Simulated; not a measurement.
Pressure series in InSe

Consider InSe (space group R3m, No. 160; a = 4.037 Å, c = 24.903 Å (hexagonal axes); layered, stacked along the Cartesian z axis).

Cell and atoms are relaxed at each pressure.

Level of theory: PBE-D3(BJ), scalar-relativistic without spin-orbit coupling, earlier PAW set.

Computed cases, in order: 0 GPa (base); pressure 7 GPa; pressure 15 GPa; pressure 30 GPa; pressure 50 GPa; pressure 75 GPa; pressure 100 GPa.

### Question
Between which two neighbouring cases does the band gap open or close?

### Answer
Between pressure 15 GPa (0.55 eV) and pressure 30 GPa (zero). The whole series: 0 GPa (base): 0.30 eV; pressure 7 GPa: 0.72 eV; pressure 15 GPa: 0.55 eV; pressure 30 GPa: zero; pressure 50 GPa: zero; pressure 75 GPa: zero; pressure 100 GPa: zero.

The mesh was chosen for an insulator and is coarse for the gapless case. From pressure 50 GPa on, the axis ratios lie over 15 % from the base's, so the cell there is far from its starting form. Load acts through the strain it causes; cell and atoms are relaxed under it. Stability against distortions was not tested. No other phases were tried under pressure. The final runs are not spin-polarised. The zero or small gap of InSe can change with the level of theory.
